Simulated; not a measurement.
Some atoms of an NVE trajectory of AlN (zinc blende; a metastable form), cell Al32N32, begun in the crystal structure [in the run: it stayed crystalline; mean temperature 877 K (target 850 K); density 3.15 g/cm³, volume +3 % from the start crystal's; mean pressure 0.6 GPa against a target of 0]; time step 1.0 fs, velocity Verlet. Calculation: PBE (plane waves, PAW). On the run's last frame a denser k-mesh moved the forces by 0.021 eV/Å rms, the static pressure by 0.18 GPa and the free energy by -15 meV/atom, which is about how far such values are converged.

```csv
atom,mass (u),x y z (Å),v (Å/fs),F (eV/Å)
Al6,26.982,-0.31318 2.24676 2.45423,-0.011774 0.000502 -0.000530,-0.7406 -1.0396 1.5569
N9,14.007,0.77310 0.96698 8.02006,0.007246 -0.014427 -0.010194,1.4830 1.0728 -0.1752
N35,14.007,7.56767 1.08685 1.33281,0.003789 -0.004065 0.006451,-1.2053 -0.3011 -0.2431
N58,14.007,5.45863 7.61272 5.76492,0.005385 0.002652 -0.006989,-2.1096 -0.5891 -0.3962
```

Question: Give their positions one step later.

Answer: x' = x + vΔt + FΔt²/(2m), with 1 eV/(Å·u) = 0.0096485 Å/fs².
```tsv
atom	x' y' z' (Å)
Al6	-0.32508 2.24708 2.45397
N9	0.78085 0.95293 8.00981
N35	7.57104 1.08268 1.33918
N58	5.46329 7.61517 5.75780
```
